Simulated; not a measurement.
Here is the system:

```yaml
crystal:
  lattice:
    - [4.29234, 0.00000, 0.00000]
    - [0.00000, 4.39260, 0.00000]
    - [0.00000, 0.00000, 19.02253]
  atoms:
    - { symbol: Sn, position: [0.75000, 0.91142, 0.57213] }
    - { symbol: Sn, position: [0.25000, 0.41142, 0.42787] }
    - { symbol: Se, position: [0.25000, 0.46318, 0.57059] }
    - { symbol: Se, position: [0.75000, 0.96318, 0.42941] }
```

Level of theory: HSE06, rigid bands (plane waves, PAW, scalar-relativistic). How the cell was made: cell and atoms relaxed with PBE.

Predict the electron conductivity mass (n e² τ/σ) at 300 K and low doping, by direction if it differs.

0.155 (x), 0.137 (y) mₑ.

And the band gap?

1.37 eV at this level.

Rigid bands, one relaxation time for all states, no polarons. Spin-orbit coupling is left out; it can split the band edges of this polar sheet and so shift the gap and the masses somewhat. Geometry: cell and atoms relaxed with PBE.
